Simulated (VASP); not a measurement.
**ZrN: stress against strain**

ZrN (rock salt, Fm-3m, 11.807 Å³/atom and stress up to 0.07 GPa in the relaxed cell, cube axes along x, y and z) under a strain ε along a cube axis (axis z), the other axes held. PBEsol in VASP (plane waves, PAW), 600 eV, 16×16×16 Γ-centred mesh, Methfessel-Paxton smearing 0.10 eV; ions are relaxed, or left where forces stay under 0.02 eV/Å, within the symmetry of each cell. Stress is positive for a compressed cell.

Here s stands for strain and y for stress zz.

```csv
strain (%),stress zz (GPa)
-1.50,9.31
-1.00,6.01
-0.50,2.89
0.00,-0.07
0.50,-2.87
1.00,-5.54
1.50,-8.07
3.00,?
```

Taking a straight line for y over the 7 complete rows: Means: s 0, y 0.237. About the means, the sum of products is -40.500 and the sum of squares of s is 7.0000; the slope is their ratio. Least squares gives y = 0.237 - 5.7857·s. Residuals (row less fit): 0.394, -0.013, -0.240, -0.307, -0.214, 0.009, 0.372; standard error 0.314 (degrees of freedom: 5). The slope gives the elastic constant C11 = about 580 GPa.

### Question
What does the fit predict for y at s = 3.00, and how far is the calculated value from it?

### Answer
y = 0.237 - 5.7857 × 3.0 = -17.120 GPa. The calculation gives -14.86 GPa, 2.260 GPa above the prediction (9.4 % of the range of y in the table). The row lies outside the fitted rows, so this is an extrapolation. From the scatter of the fitted rows alone, a prediction at this place has a standard error of 0.489 GPa, so the miss is 4.6 times that.

A polynomial of degree 2 through the 12 other runs of the series gives -14.62 there, so most of the miss is curvature that the fit leaves out. In a metal these values are sensitive to mesh and smearing; energies are taken to zero smearing, stresses follow the free energy. The runs aren't spin-polarised. For ZrN: the electron count is odd and the run is not spin-polarised, which forces a metal. Rows are the converged runs of the series near zero and its far end, less any whose ions stayed unrelaxed beside relaxed ones; series whose fitted rows scatter by over a few per cent of the range, as at a crossing or softening among them, aren't shown in this form. Most that stay on the fit to the last digits aren't either.
